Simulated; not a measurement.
**CO on monolayer 1H WS2, one in a 3x3 cell, started at the site 'top S'**

Host crystal: monolayer 1H WS2, with a band gap (PBE, scalar-relativistic without spin-orbit coupling).

Computed with PBE with D3(BJ) dispersion (plane waves to 420 eV, PAW).

Slab: 29 atoms; k 2x2x1, smearing 0.01 eV, dipole-corrected; 1 atoms held, the rest relaxed; held to the part of the start's symmetry that mesh and held atoms allow; no spin, no spin-orbit, no U. At the end no host atom lies within bonding distance. In D3-corrected PBE it is, or lies within 0.03 eV of, the lowest of the starts that converged.

```yaml
adsorption energy against CO(g): -0.13 eV
change_of_the_step_from_the_bottom_to_the_top_vacuum_level_against_the_clean_slab: -0.049 eV
energy_released_by_relaxation: 1.45 eV
height of the binding atom over the mean of the host atoms within 0.3 Å of the top one: 3.102 Å
nearest_host_atoms_of_the_binding_atom: S at 3.52 Å, S at 3.66 Å, S at 3.66 Å
largest_move_of_a_host_atom: 0.01 Å
note: in the relaxation the adsorbate left its starting site by 1.7 Å
cost: very roughly 26 core-minutes
```

A negative adsorption energy means that the adsorbate is more stable on the surface than in its reference.
